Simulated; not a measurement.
Computed energies of defects, surfaces and adsorbates: AlN (wurtzite)

Plane-wave PAW calculations with the program, its PAW set soft_1, cutoff 420 eV, 500 eV for r2SCAN. The structures are at rest with PBE, within the held lattices; other levels are single points on them. Neutral cells; Fermi-Dirac smearing of at most 0.10 eV in the solids, energies taken to zero width. The lattices are those relaxed with PBE, so at other levels the solids can be strained, which adds to the spread. Larger cells are relaxed from a start prepared with the learned potential CHGNet, on a coarser mesh till forces fall under 0.03 eV/Å, which some starts already meet. A dispersion term (D3(BJ), or D4 for r2SCAN) was computed beside these levels and is taken off wherever the name lacks it. Space groups of crystals are read within 0.01 Å. Static lattices, no vibrational contributions. No structure search was made; lower ones may exist. The runs are scalar-relativistic, without spin-orbit coupling. No Hubbard U is applied. Spin states are those reached from the starting moments, not proven ground states. No correction for cell size. For some rows: mesh and cell size may move defect energies by 0.1 eV or more. For some rows: the value holds for the reservoirs listed; other chemical potentials shift it. For some rows a cell is symmetric and got no random move, so less symmetric positions weren't tried.

V_X is an empty X site, X_Y an X atom on a Y site, X_i an atom off the sites; brackets name the cell and the reservoirs that each value is measured against. Vanadium shares the letter V: V_i is a vanadium atom off the sites, and in the reaction [V_Al] → [V_i] V_Al is a vanadium atom on an Al site (cell Al35VN36), not a vacancy. In all other rows V_Al and V_N are vacancies.

### Configurations in cells of AlN (wurtzite) (eV)

Each row is the first configuration less the second in one cell.

```
system                                                                                                             PBE  r2SCAN  PBEsol  RPBE   LDA
----------------------------------------------------------------------------------------------------------------  ----  ------  ------  ----  ----
AlN:5 B_Al + N_i + V_N (V_N amid 4 Al; N_i amid 1 N and 1 B and 1 Al; 1.5 Å apart) less AlN:5 B_Al (3.1 Å apart)  5.16    5.36    4.98  5.31  4.79
```

r2SCAN differs from PBE by 0.20. PBEsol differs from PBE by -0.18. RPBE differs from PBE by 0.15. LDA differs from PBE by -0.37.

### Defect reactions in AlN (wurtzite) (eV)

Each row is products less reactants, the perfect crystal making up the balance.

| system | PBE | r2SCAN | PBEsol | RPBE | LDA |
|---|---|---|---|---|---|
| [V_N + V_i; V_N amid 4 Al; V_i amid 4 N and 5 Al; 1.4 Å apart] → [V_i]; N2 (gas); parallel moments; Al36VN35: parallel moments | -2.30 | -2.83 | -2.73 | -1.86 | -3.38 |
| [Be_Al] → [Mg_Al]; Be (hcp); Mg (hcp); parallel moments | 0.13 | -0.20 | 0.00 | 0.34 | -0.31 |
| [V_Al] → [V_i]; Al (fcc); parallel moments; Al35VN36: parallel moments | 5.76 | 6.11 | 5.13 | 6.18 | 4.56 |
| [In_Al] → [2 Al_i + In_i + 2 N_i + 2 V_Al + 2 V_N; V_Al amid 4 N; V_N amid 4 Al; Al_i amid 4 N; N_i amid 4 Al and 1 In; 0.8 Å apart]; Al (fcc); parallel moments | 8.62 | 8.81 | 8.04 | 9.01 | 7.61 |
| [Y_Al] → [Al_i + N_i + V_Al + V_N + Y_i; V_Al amid 4 N; V_N amid 4 Al; Al_i amid 4 N; N_i amid 4 Al and 1 Y; 0.9 Å apart]; Al (fcc); parallel moments | 9.61 | 9.88 | 9.00 | 9.97 | 8.69 |

With PBE the lowest row is [V_N + V_i; V_N amid 4 Al; V_i amid 4 N and 5 Al; 1.4 Å apart] → [V_i]; N2 (gas); parallel moments; Al36VN35: parallel moments (-2.30) and the highest [Y_Al] → [Al_i + N_i + V_Al + V_N + Y_i; V_Al amid 4 N; V_N amid 4 Al; Al_i amid 4 N; N_i amid 4 Al and 1 Y; 0.9 Å apart]; Al (fcc); parallel moments (9.61). r2SCAN differs from PBE by -0.01 on average (median 0.19, five rows), most for [V_N + V_i; V_N amid 4 Al; V_i amid 4 N and 5 Al; 1.4 Å apart] → [V_i]; N2 (gas); parallel moments; Al36VN35: parallel moments (-0.53), and keeps the order of all rows that lie clearly apart; the sign changes for [Be_Al] → [Mg_Al]; Be (hcp); Mg (hcp); parallel moments. PBEsol differs from PBE by -0.48 on average (median -0.58, five rows), most for [V_Al] → [V_i]; Al (fcc); parallel moments; Al35VN36: parallel moments (-0.63), and keeps the order of all rows that lie clearly apart. RPBE differs from PBE by 0.36 on average (median 0.39, five rows), most for [V_N + V_i; V_N amid 4 Al; V_i amid 4 N and 5 Al; 1.4 Å apart] → [V_i]; N2 (gas); parallel moments; Al36VN35: parallel moments (0.44), and keeps the order of all rows that lie clearly apart. LDA differs from PBE by -0.93 on average (median -1.01, five rows), most for [V_Al] → [V_i]; Al (fcc); parallel moments; Al35VN36: parallel moments (-1.20), and keeps the order of all rows that lie clearly apart; the sign changes for [Be_Al] → [Mg_Al]; Be (hcp); Mg (hcp); parallel moments.

### Uncharged defects in AlN (wurtzite) (eV)

Each row is a formation energy against the perfect crystal and the reservoirs in brackets; V_X is an empty X site, X_Y an X atom on a Y site, X_i an atom off the sites.

| system | PBE | r2SCAN | PBEsol | RPBE | LDA |
|---|---|---|---|---|---|
| Si_Al (96 sites; Al (fcc); Si (diamond)) | 3.10 | 3.68 | 2.87 | 3.13 | 3.04 |
| Be_Al (72 sites; Al (fcc); Be (hcp)) | 3.23 | 3.77 | 3.37 | 3.07 | 3.62 |
| Be_i (72 sites; Be_i amid 3 N; Be (hcp)) | 5.12 | 5.33 | 4.85 | 5.29 | 4.68 |
| Be_N (72 sites; Be (hcp); N2 (gas)); parallel moments | 9.13 | 9.61 | 9.25 | 8.97 | 9.53 |

With PBE the lowest row is Si_Al (96 sites; Al (fcc); Si (diamond)) (3.10) and the highest Be_N (72 sites; Be (hcp); N2 (gas)); parallel moments (9.13). r2SCAN differs from PBE by 0.45 on average (median 0.51, four rows), most for Si_Al (96 sites; Al (fcc); Si (diamond)) (0.58), and keeps the order of all rows that lie clearly apart. PBEsol differs from PBE by -0.06 on average (median -0.06, four rows), most for Be_i (72 sites; Be_i amid 3 N; Be (hcp)) (-0.27), and keeps the order of all rows that lie clearly apart. RPBE differs from PBE by -0.03 on average (median -0.07, four rows), most for Be_i (72 sites; Be_i amid 3 N; Be (hcp)) (0.17), and keeps the order of all rows that lie clearly apart. LDA differs from PBE by 0.07 on average (median 0.17, four rows), most for Be_i (72 sites; Be_i amid 3 N; Be (hcp)) (-0.44), and keeps the order of all rows that lie clearly apart.
